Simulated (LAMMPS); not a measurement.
One boundary with several potentials: a symmetric tilt boundary about [001] in W (bcc), boundary plane (310) of one grain on (3-10) of the other, Σ5.

The levels:
- EAM-type W_zhou.eam.alloy: classical force field (static), pair style eam/alloy, file W_zhou.eam.alloy (LAMMPS); Zhou et al, Acta Mater, 49, 4005 (2001)
- MEAM WL.meam: classical force field (static), pair style meam, file WL.meam (LAMMPS); Lee, Baskes, Kim, Cho. Phys. Rev. B, 64, 184102 (2001)
- MEAM library.meam-W: classical force field (static), pair style meam, file library.meam (library.meam-W) (LAMMPS); Baskes, Phys Rev B, 46, 2727-2742 (1992)
- SNAP W_2940_2017_2.snap: machine-learned potential (static), pair style snap, file W_2940_2017_2.snap (LAMMPS); Wood, M. A. and Thompson, A. P. "Quantum-Accurate Molecular Dynamics Potential for Tungsten" arXiv:1702.07042 [physics.comp-ph]

| potential | energy | excess volume | lattice constant |
|---|---|---|---|
| EAM-type W_zhou.eam.alloy | 2.01 J/m² | 0.51 Å | 3.165 Å |
| MEAM WL.meam | 2.16 J/m² | 0.34 Å | 3.164 Å |
| MEAM library.meam-W | 0.566 J/m² | 0.26 Å | 3.165 Å |
| SNAP W_2940_2017_2.snap | 1.97 J/m² | 0.34 Å | 3.180 Å |

Caution: the potential MEAM library.meam-W is a first-neighbour MEAM set with a 4 Å cutoff, used here without a parameter file and away from the static properties it was fitted to.

Caution (row MEAM library.meam-W): the lowest energy was reached by under three starts, so a lower structure may have been missed. It came from an anneal at 1478 K, and its atoms are coordinated differently from those in the other three rows, which agree with each other. Its far lower energy is thus for another boundary structure, and should not be taken as an estimate for real tungsten.
